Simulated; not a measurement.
**SiRh (Pnma, No. 62; cell taken from a computed entry)**

Level of theory: PBE-D3(BJ) (PAW).

Settings: plane-wave cutoff 500 eV, no spin polarisation, scalar-relativistic PAW data made under PBE.

Cell: relaxed at this level.

- volume per atom: 13.46 Å³/atom

Note: the relaxation could not lower the start's symmetry, so the cell can be a saddle point above a distorted one.

The result took around 4 core-minutes (rough).
